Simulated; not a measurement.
Levels about the gap of amorphous Hf36O72H4 (112 atoms in a cell of 1509 Å³, 8.34 g/cm³; zone centre alone, so wide bands show as single levels with stretches between that a denser mesh fills), at the geometry that PBE relaxed, where it gives 0.1 GPa on a denser mesh. The participation number counts the atoms over which a state spreads; weights are charges in smoothed Voronoi cells. The levels come from a single point, so bond lengths are those of that geometry. Method of the levels: PBE, scalar-relativistic without spin-orbit coupling. Sampling: the zone centre alone; Fermi-Dirac width 0.02 eV; no spin polarisation. The usual formal charges leave 4 electrons over, so the level spacing at the Fermi energy parts defect or band states and needn't be the band gap. At PBE the levels at the filled edge of the gap are localised (band-tail or defect states), and the nearest spread-out levels lie 4.0 eV apart at the zone centre.

Preparation: random packing, a CHGNet melt and quench, and a DFT relaxation. O atoms were pushed apart under 1.9 Å during the dynamics, to hinder bonds among them. The hot cell started wider than the set density and was brought back towards it in steps. It is the lowest in DFT energy of 8 quenches. It is a model cell: composition and starting density were chosen by hand, and all elements were melted together. No dispersion term was used. Its density started from a set value of 8.15 and ended at 8.34 g/cm³. Cooling (nominally 810 K/ps over its main leg) ran many orders faster than in experiment, which tends to leave more defects and strain. A cell of this size samples the disorder only roughly. Volume and shape were free in the relaxation.

```json
[
 {"E - E(highest filled), eV": "-2.73", "filling": "filled", "participation number": "24.4", "largest on": "O, 3 neighbours", "weight O": "0.94", "weight Hf": "0.05", "weight H": "0.01"},
 {"E - E(highest filled), eV": "-2.72", "filling": "filled", "participation number": "20.1", "largest on": "O, 3 neighbours", "weight O": "0.94", "weight Hf": "0.06", "weight H": "0.00"},
 {"E - E(highest filled), eV": "-2.67", "filling": "filled", "participation number": "13.4", "largest on": "O, 2 neighbours", "weight O": "0.95", "weight Hf": "0.05", "weight H": "0.00"},
 {"E - E(highest filled), eV": "-2.58", "filling": "filled", "participation number": "10.4", "largest on": "O, 2 neighbours", "weight O": "0.94", "weight Hf": "0.06", "weight H": "0.00"},
 {"E - E(highest filled), eV": "-2.54", "filling": "filled", "participation number": "6.7", "largest on": "O, 2 neighbours", "weight O": "0.93", "weight Hf": "0.07", "weight H": "0.00"},
 {"E - E(highest filled), eV": "-0.11", "filling": "filled", "participation number": "5.6", "largest on": "Hf, 4 neighbours", "weight O": "0.34", "weight Hf": "0.65", "weight H": "0.00"},
 {"E - E(highest filled), eV": "0.00", "filling": "filled", "participation number": "10.6", "largest on": "Hf, 6 neighbours", "weight O": "0.37", "weight Hf": "0.63", "weight H": "0.00"},
 {"E - E(highest filled), eV": "1.29", "filling": "empty", "participation number": "25.6", "largest on": "Hf, 4 neighbours", "weight O": "0.38", "weight Hf": "0.62", "weight H": "0.00"},
 {"E - E(highest filled), eV": "1.31", "filling": "empty", "participation number": "29.3", "largest on": "Hf, 4 neighbours", "weight O": "0.39", "weight Hf": "0.61", "weight H": "0.00"},
 {"E - E(highest filled), eV": "1.57", "filling": "empty", "participation number": "35.4", "largest on": "Hf, 6 neighbours", "weight O": "0.40", "weight Hf": "0.59", "weight H": "0.01"},
 {"E - E(highest filled), eV": "1.66", "filling": "empty", "participation number": "31.3", "largest on": "Hf, 6 neighbours", "weight O": "0.39", "weight Hf": "0.60", "weight H": "0.01"},
 {"E - E(highest filled), eV": "1.71", "filling": "empty", "participation number": "49.0", "largest on": "Hf, 6 neighbours", "weight O": "0.44", "weight Hf": "0.54", "weight H": "0.02"},
 {"E - E(highest filled), eV": "1.78", "filling": "empty", "participation number": "32.7", "largest on": "Hf, 5 neighbours", "weight O": "0.40", "weight Hf": "0.59", "weight H": "0.01"},
 {"E - E(highest filled), eV": "1.83", "filling": "empty", "participation number": "35.5", "largest on": "Hf, 5 neighbours", "weight O": "0.38", "weight Hf": "0.61", "weight H": "0.01"}
]
```

Most localised among these is the filled level at -0.11 eV, on a Hf atom, which has 4 neighbours (O 1.98 Å, O 2.05 Å, O 2.11 Å, O 2.16 Å).
